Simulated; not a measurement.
# A computed series for BaS: response to strain

Take BaS in the rock salt structure (space group Fm-3m, No. 225; a = 6.429 Å) as the base. Axes: x, y, z lie along the cube axes.

Strains are applied to the cell and any free atomic positions relax; under biaxial strain the out-of-plane vector relaxes too.

Method: PBE, no SOC.

```csv
"biaxial strain, plane normal [001], relaxed out of plane (%)",out-of-plane strain (%)
-3,1.23
-2.5,1.02
-2,0.81
-1.5,0.60
-1,0.39
-0.5,?
0,0.00
```

### Question
Fit ε⊥ = −νε + γε² (strains in %) to the rows shown and predict the withheld row.

### Answer
Least squares on the printed values gives ν = 0.39 (the biaxial Poisson response) and γ = 0.008 (largest residual 0.01 %); this predicts 0.20 %, and the run gives 0.20 %, in agreement.

Whether these cells are dynamically stable was not tested.
